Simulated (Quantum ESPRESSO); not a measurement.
A self-consistent single point of CrCuO2 (R-3m, 4 atoms in the cell) with Quantum ESPRESSO.

Method of the run: PBE, SSSP 1.1.2 efficiency (PBE) pseudopotentials (plane waves; Quantum ESPRESSO 7.5).

The change in words: lattice scaled by 0.98. Reference geometry:
```xyz
4
Lattice="1.5036 -0.8681 5.6697 0.0000 1.7362 5.6697 -1.5036 -0.8681 5.6697" Properties=species:S:1:pos:R:3 pbc="T T T"
Cu     0.0000     0.0000     0.0000
Cr     0.0000     0.0000     8.5046
O      0.0000     0.0000     1.8132
O      0.0000     0.0000    15.1959
```
Moments meant for the start (each program seeds them in its own way; μB, in the order of the atoms Cu Cr O O): 0.0 3.0 0.0 0.0.

Reference input (self-consistent single point, DFT, PBE, plane waves, SSSP 1.1.2 efficiency (PBE) pseudopotentials): ecutwfc = 55 Ry; ecutrho = 440 Ry; occupations = smearing; smearing = gauss; degauss = 0.0147 Ry; nspin = 2; potentials = {Cu: Cu_pbe_v1.2.uspp.F.UPF, Cr: cr_pbe_v1.5.uspp.F.UPF, O: O.pbe-n-kjpaw_psl.0.1.UPF}; K_POINTS = automatic 7 7 7 0 0 0; conv_thr = 1e-10 Ry; mixing_beta = 0.3. This run's input differs from it in these lines:

```diff
@@ -11,4 +11,4 @@
   ibrav = 5
-  celldm(1) = 11.2053124388
-  celldm(4) = 0.871393639158
+  celldm(1) = 10.9812063445
+  celldm(4) = 0.871393659816
   nat = 4
```

The program printed (abridged):

```
     Self-consistent Calculation

     iteration #  1     ecut=    55.00 Ry     beta= 0.30

---- Real-time Memory Report at c_bands before calling an iterative solver
           222 MiB given to the printing process from OS
           154 MiB allocation reported by mallinfo(arena+hblkhd)
------------------

     negative rho (up, down):  1.852E-04 9.421E-04

     total energy              =    -660.07354259 Ry
     estimated scf accuracy    <       7.36044171 Ry

     total magnetization       =     2.41 Bohr mag/cell
     absolute magnetization    =     2.57 Bohr mag/cell

     iteration #  2     ecut=    55.00 Ry     beta= 0.30

   [... lines left out ...]

     iteration # 19     ecut=    55.00 Ry     beta= 0.30

---- Real-time Memory Report at c_bands before calling an iterative solver
           340 MiB given to the printing process from OS
           204 MiB allocation reported by mallinfo(arena+hblkhd)
------------------

     negative rho (up, down):  0.000E+00 4.309E-03

     Magnetic moment per site  (integrated on atomic sphere of radius R)
     atom   1 (R=0.126)  charge= 16.0016  magn=  0.0083
     atom   2 (R=0.140)  charge= 10.9295  magn=  2.3913
     atom   3 (R=0.126)  charge=  4.9922  magn=  0.0071
     atom   4 (R=0.126)  charge=  4.9922  magn=  0.0071
     End of self-consistent calculation

     the Fermi energy is    13.0712 ev

!    total energy              =    -662.73064925 Ry
     estimated scf accuracy    <          2.2E-11 Ry
     smearing contrib. (-TS)   =      -0.00000028 Ry
     internal energy E=F+TS    =    -662.73064897 Ry

      -> PAW hartree energy AE =      54.72640670 Ry
      -> PAW hartree energy PS =     -54.46216191 Ry
      -> PAW xc energy AE      =     -33.72274254 Ry
      -> PAW xc energy PS      =      14.44120989 Ry
      -> total E_H with PAW    =     228.32069165 Ry
      -> total E_XC with PAW   =     -95.70178255 Ry

     total magnetization       =     3.00 Bohr mag/cell
     absolute magnetization    =     3.05 Bohr mag/cell

     convergence has been achieved in  19 iterations

     negative rho (up, down):  0.000E+00 4.309E-03

   [... lines left out ...]
     Total force =     0.050123     Total SCF correction =     0.000002
   [... lines left out ...]

     negative rho (up, down):  0.000E+00 4.309E-03
          total   stress  (Ry/bohr**3)                   (kbar)     P=      138.79
   0.00063864  -0.00000000   0.00000000           93.95       -0.00        0.00
   0.00000000   0.00063864   0.00000000            0.00       93.95        0.00
  -0.00000000   0.00000000   0.00155325           -0.00        0.00      228.49

   JOB DONE.
```

The run converged in 19 iterations. Against the reference run the free energy rises by 31.7 meV/atom, the pressure goes from 1.44 to 13.88 GPa, the largest force moves little (0.913 to 0.911 eV/Å), the gap on the mesh goes from 1.088 to 1.066 eV and the size of the net moment stays at 0.75 μB/atom.

The starting cell was generated: these elements placed on a structure prototype, without a prior relaxation; it need not be a known phase or ordering of this composition. Its lattice was rescaled by a random factor within 2.5 % of one. For this run, on top of that: lattice scaled by 0.98. With one magnetic atom in the cell only a parallel order is possible. With a pressure of about 14 GPa the cell is away from its equilibrium volume at this level.

Cost on one core of a shared machine: roughly 7 min.
